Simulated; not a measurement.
A structure of fluorite-type NiSi2 (0 0 1) on Si0.75Ge0.25, ordered (0 0 1), B on 1 of 2 substrate sites at each interface (film strained to the substrate, faces as cut) off equilibrium:

```yaml
crystal:
  lattice:
    - [5.53257, 0.00000, -0.00651]
    - [0.00000, 5.53278, 0.00337]
    - [1.81414, -2.28597, 24.93555]
  atoms:
    - { symbol: Ge, position: [0.92793, 0.07825, 0.11467] }
    - { symbol: Si, position: [0.43024, 0.58099, 0.11555] }
    - { symbol: B, position: [0.45554, 0.04677, 0.01286] }
    - { symbol: Si, position: [0.95144, 0.55181, 0.02157] }
    - { symbol: Si, position: [0.22618, 0.29271, 0.05889] }
    - { symbol: Si, position: [0.64964, 0.83687, 0.05885] }
    - { symbol: Ge, position: [0.85874, 0.16852, 0.33775] }
    - { symbol: Si, position: [0.35980, 0.66707, 0.33639] }
    - { symbol: Si, position: [0.66813, 0.36361, 0.17010] }
    - { symbol: Si, position: [0.15895, 0.84270, 0.17032] }
    - { symbol: Ge, position: [0.39712, 0.12342, 0.22442] }
    - { symbol: Si, position: [0.89666, 0.62419, 0.22649] }
    - { symbol: Si, position: [0.12801, 0.39946, 0.28122] }
    - { symbol: Si, position: [0.62779, 0.89135, 0.28120] }
    - { symbol: B, position: [0.76270, 0.28699, 0.54421] }
    - { symbol: Si, position: [0.30402, 0.72463, 0.55229] }
    - { symbol: Si, position: [0.58478, 0.45066, 0.39345] }
    - { symbol: Si, position: [0.09360, 0.93035, 0.39262] }
    - { symbol: Ge, position: [0.32033, 0.20767, 0.44902] }
    - { symbol: Si, position: [0.82147, 0.71827, 0.44814] }
    - { symbol: Si, position: [0.02381, 0.47113, 0.50344] }
    - { symbol: Si, position: [0.58331, 0.00713, 0.50726] }
    - { symbol: Ni, position: [0.78905, 0.19066, 0.77204] }
    - { symbol: Ni, position: [0.27501, 0.72321, 0.77000] }
    - { symbol: Ni, position: [0.32259, 0.20050, 0.66355] }
    - { symbol: Ni, position: [0.81168, 0.64541, 0.66995] }
    - { symbol: Ni, position: [0.70882, 0.27467, 0.97757] }
    - { symbol: Ni, position: [0.21961, 0.79147, 0.97750] }
    - { symbol: Ni, position: [0.24970, 0.25713, 0.87193] }
    - { symbol: Ni, position: [0.73644, 0.74155, 0.87214] }
    - { symbol: Si, position: [0.04245, 0.43431, 0.72120] }
    - { symbol: Si, position: [0.53747, 0.95016, 0.71927] }
    - { symbol: Si, position: [0.54309, 0.43790, 0.72149] }
    - { symbol: Si, position: [0.05117, 0.93982, 0.71778] }
    - { symbol: Si, position: [0.52816, 0.45308, 0.60507] }
    - { symbol: Si, position: [0.04486, 0.92621, 0.62071] }
    - { symbol: Si, position: [0.97441, 0.33960, 0.60700] }
    - { symbol: Si, position: [0.60478, 0.91227, 0.62117] }
    - { symbol: Si, position: [0.97512, 0.51881, 0.92624] }
    - { symbol: Si, position: [0.47456, 0.01601, 0.92880] }
    - { symbol: Si, position: [0.48016, 0.51333, 0.92911] }
    - { symbol: Si, position: [0.98494, 0.01751, 0.92751] }
    - { symbol: Si, position: [0.50971, 0.47811, 0.82143] }
    - { symbol: Si, position: [0.01099, 0.97592, 0.82680] }
    - { symbol: Si, position: [0.01292, 0.48192, 0.82078] }
    - { symbol: Si, position: [0.51127, 0.97944, 0.82274] }
```

These are PBE (plane waves to 420 eV, PAW) values and carry that method's errors. No spin–orbit coupling; the runs are not spin-polarised. Its k-point mesh 5×5×1, Fermi–Dirac width 0.05 eV.

What forces act on the atoms (eV/Å, in the order given), and what is the pressure?


```
atom      Fx      Fy      Fz
----  ------  ------  ------
Ge1    0.012   0.061  -0.023
Si2   -0.130   0.024   0.165
B3    -0.085   0.040   0.273
Si4    0.016  -0.072   0.345
Si5   -0.034  -0.341   0.054
Si6    0.231   0.209   0.055
Ge7    0.007   0.104   0.100
Si8   -0.072   0.061  -0.078
Si9    0.029  -0.022   0.045
Si10  -0.094  -0.035  -0.018
Ge11  -0.029   0.055   0.078
Si12  -0.011   0.035   0.145
Si13  -0.019  -0.024   0.024
Si14  -0.026  -0.011   0.041
B15   -0.022   0.277  -0.063
Si16   0.042   0.116   0.128
Si17   0.109  -0.096   0.081
Si18  -0.067   0.031  -0.107
Ge19  -0.032   0.065   0.115
Si20   0.013   0.161  -0.053
Si21  -0.254  -0.112  -0.434
Si22  -0.082  -0.203  -0.237
Ni23  -0.335   0.442   0.115
Ni24   0.082  -0.334   0.450
Ni25  -0.126  -0.355   0.065
Ni26  -0.256  -0.011  -0.328
Ni27   0.088   0.012  -0.252
Ni28  -0.082   0.018  -0.264
Ni29  -0.113  -0.174   0.528
Ni30   0.216  -0.021   0.612
Si31   0.163   0.052  -0.532
Si32   0.148  -0.231  -0.090
Si33   0.074   0.024  -0.258
Si34   0.082  -0.052  -0.026
Si35  -0.211   0.026  -0.102
Si36  -0.078  -0.334  -0.304
Si37   0.827   0.157   0.564
Si38  -0.050   0.308  -0.401
Si39   0.010  -0.035  -0.100
Si40   0.126   0.099  -0.368
Si41   0.008   0.112   0.034
Si42  -0.186   0.001   0.209
Si43   0.101  -0.010   0.007
Si44  -0.044   0.064  -0.527
Si45  -0.017  -0.047   0.230
Si46   0.069  -0.033   0.102
```

Pressure: 0.15 GPa.
